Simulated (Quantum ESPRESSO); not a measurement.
Quantum ESPRESSO run on TiSb (P6_3/mmc, 4 atoms in the cell): self-consistent single point

Level of theory: PBEsol, GBRV 1.5 ultrasoft (PBESOL) pseudopotentials (plane waves; Quantum ESPRESSO).

The input file:

```fortran
&CONTROL
   calculation = 'scf',
   prefix = 'pwscf',
   outdir = './out',
   pseudo_dir = './',
   tprnfor = .true.,
   tstress = .true.,
/
&SYSTEM
   ibrav = 0,
   nat = 4,
   ntyp = 2,
   ecutwfc = 50,
   ecutrho = 400,
   occupations = 'smearing',
   smearing = 'marzari-vanderbilt',
   degauss = 0.0036749,
/
&ELECTRONS
   conv_thr = 1e-10,
   mixing_beta = 0.4,
/
ATOMIC_SPECIES
Ti    47.8670  ti_pbesol_v1.4.uspp.F.UPF
Sb   121.7600  sb_pbesol_v1.4.uspp.F.UPF
ATOMIC_POSITIONS {crystal}
Ti    0.0000000000    0.0000000000    0.0000000000
Ti    0.0000000000    0.0000000000    0.5000000000
Sb    0.3333333333    0.6666666667    0.2500000000
Sb    0.6666666667    0.3333333333    0.7500000000
K_POINTS {automatic}
8 8 4  0 0 0
CELL_PARAMETERS {angstrom}
   4.1032999773     0.0000000000     0.0000000000
  -2.0516499886     3.5535620197     0.0000000000
   0.0000000000     0.0000000000     6.2836000000
```

The program printed (abridged):

```
     Message from routine setup:
     using ibrav=0 with symmetry is DISCOURAGED, use correct ibrav instead
     G-vector sticks info
     --------------------
     sticks:   dense  smooth     PW     G-vecs:    dense   smooth      PW
     Sum        1651     835    241                83505    29555    4673

     bravais-lattice index     =            0
     lattice parameter (alat)  =       7.7541  a.u.
     unit-cell volume          =     618.3043 (a.u.)^3
     number of atoms/cell      =            4
     number of atomic types    =            2
     number of electrons       =        54.00
     number of Kohn-Sham states=           32
     kinetic-energy cutoff     =      50.0000  Ry
     charge density cutoff     =     400.0000  Ry
     scf convergence threshold =      1.0E-10
     mixing beta               =       0.4000
     number of iterations used =            8  plain     mixing
     Exchange-correlation= SLA  PW   PSX  PSC
                           (   1   4  10   8   0   0   0)

     crystal axes: (cart. coord. in units of alat)
               a(1) = (   1.000000   0.000000   0.000000 )
               a(2) = (  -0.500000   0.866025   0.000000 )
               a(3) = (   0.000000   0.000000   1.531353 )

     reciprocal axes: (cart. coord. in units 2 pi/alat)
               b(1) = (  1.000000  0.577350 -0.000000 )
               b(2) = (  0.000000  1.154701  0.000000 )
               b(3) = (  0.000000 -0.000000  0.653017 )

     ./ti_pbesol_v1.4.uspp.F.UPF
     Pseudo is Ultrasoft + core correction, Zval = 12.0
     Using radial grid of  851 points,  6 beta functions with:
     Q(r) pseudized with  6 coefficients,  rinner =    1.000   1.000   1.000
                                                       1.000   1.000

     ./sb_pbesol_v1.4.uspp.F.UPF
     Pseudo is Ultrasoft + core correction, Zval = 15.0
     Using radial grid of  891 points,  6 beta functions with:
     Q(r) pseudized with  8 coefficients,  rinner =    1.350   1.350   1.350
                                                       1.350   1.350

     atomic species   valence    mass     pseudopotential
     Ti               12.00    47.86700     Ti( 1.00)
     Sb               15.00   121.76000     Sb( 1.00)

     24 Sym. Ops., with inversion, found (12 have fractional translation)

   Cartesian axes

     site n.     atom                  positions (alat units)
         1        Ti     tau(   1) = (   0.0000000   0.0000000   0.0000000  )
         2        Ti     tau(   2) = (   0.0000000   0.0000000   0.7656764  )
         3        Sb     tau(   3) = (  -0.0000000   0.5773503   0.3828382  )
         4        Sb     tau(   4) = (   0.5000000   0.2886751   1.1485146  )

     number of k points=    30  Marzari-Vanderbilt smearing, width (Ry)=  0.0037
                       cart. coord. in units 2pi/alat
        k(    1) = (   0.0000000   0.0000000   0.0000000), wk =   0.0078125
        k(    2) = (   0.0000000   0.0000000   0.1632543), wk =   0.0156250
        k(    3) = (   0.0000000   0.0000000  -0.3265087), wk =   0.0078125
   [... 27 lines left out ...]

     Dense  grid:    83505 G-vectors     FFT dimensions: (  50,  50,  80)

     Smooth grid:    29555 G-vectors     FFT dimensions: (  36,  36,  54)

     Initial potential from superposition of free atoms

     starting charge      49.9999, renormalised to      54.0000

     negative rho (up, down):  1.433E-03 0.000E+00

     Self-consistent Calculation

     iteration #  1     ecut=    50.00 Ry     beta= 0.40
     Davidson diagonalization with overlap
     ethr =  1.00E-02,  avg # of iterations =  3.0

     negative rho (up, down):  1.296E-03 0.000E+00

     total energy              =    -607.25994630 Ry
     estimated scf accuracy    <       3.37398124 Ry

     iteration #  2     ecut=    50.00 Ry     beta= 0.40
     Davidson diagonalization with overlap
     ethr =  6.25E-03,  avg # of iterations =  2.0

     negative rho (up, down):  1.161E-03 0.000E+00

     total energy              =    -607.57018066 Ry
     estimated scf accuracy    <       0.22182082 Ry

     iteration #  3     ecut=    50.00 Ry     beta= 0.40
     Davidson diagonalization with overlap
     ethr =  4.11E-04,  avg # of iterations =  3.2

     negative rho (up, down):  1.082E-03 0.000E+00

     total energy              =    -607.63173527 Ry
     estimated scf accuracy    <       0.01123915 Ry

   [... 8 blocks of this kind left out ...]

     iteration # 12     ecut=    50.00 Ry     beta= 0.40
     Davidson diagonalization with overlap
     ethr =  9.93E-13,  avg # of iterations =  4.6

     negative rho (up, down):  9.357E-04 0.000E+00

     total energy              =    -607.63377778 Ry
     estimated scf accuracy    <          2.6E-10 Ry

     iteration # 13     ecut=    50.00 Ry     beta= 0.40
     Davidson diagonalization with overlap
     ethr =  4.74E-13,  avg # of iterations =  2.8

     negative rho (up, down):  9.357E-04 0.000E+00

     End of self-consistent calculation

          k = 0.0000 0.0000 0.0000 (  3681 PWs)   bands (ev):

   -45.5165 -45.5003 -21.9584 -21.9584 -21.9394 -21.9394 -21.8038 -21.6243
   -16.8794 -16.8794 -16.8582 -16.8582 -16.8529 -16.8486 -16.8444 -16.8444
   -16.8355 -16.8355   0.5555   2.7948   6.4856   9.2178   9.2178  10.6631
    11.4438  11.4438  11.6930  11.6930  12.6201  12.6201  12.9369  12.9369

          k = 0.0000 0.0000 0.1633 (  3675 PWs)   bands (ev):

   -45.5141 -45.5027 -21.9556 -21.9556 -21.9422 -21.9422 -21.7778 -21.6509
   -16.8763 -16.8763 -16.8614 -16.8614 -16.8523 -16.8492 -16.8430 -16.8430
   -16.8368 -16.8368   0.7720   2.2552   7.3583   9.4227   9.4227  10.4942
    10.9282  10.9282  11.5849  11.5849  12.4032  12.4032  12.5838  13.6306

   [... 28 blocks of this kind left out ...]

     the Fermi energy is    11.7014 ev

!    total energy              =    -607.63377778 Ry
     estimated scf accuracy    <          3.5E-11 Ry
     smearing contrib. (-TS)   =      -0.00013945 Ry
     internal energy E=F+TS    =    -607.63363833 Ry

     The total energy is F=E-TS. E is the sum of the following terms:
     one-electron contribution =    -246.51162523 Ry
     hartree contribution      =     148.09764932 Ry
     xc contribution           =    -122.98027846 Ry
     ewald contribution        =    -386.23938396 Ry

     convergence has been achieved in  13 iterations

     negative rho (up, down):  9.357E-04 0.000E+00

     Forces acting on atoms (cartesian axes, Ry/au):

     atom    1 type  1   force =     0.00000000    0.00000000    0.00000000
   [... zero for the other atoms too ...]

     Total force =     0.000000     Total SCF correction =     0.000000

     negative rho (up, down):  9.357E-04 0.000E+00
          total   stress  (Ry/bohr**3)                   (kbar)     P=      -62.03
  -0.00042787   0.00000000   0.00000000          -62.94        0.00        0.00
   0.00000000  -0.00042787   0.00000000            0.00      -62.94        0.00
   0.00000000   0.00000000  -0.00040933            0.00        0.00      -60.21

   JOB DONE.
```

The run converged in 13 iterations.

The starting cell comes from a database of published, mostly measured structures (it also holds non-ambient and calculated ones), without a prior relaxation at this level. Spin polarisation is off. With a pressure of about -6 GPa the cell is away from its equilibrium volume at this level.

Cost on one core of a shared machine: roughly 3 min.
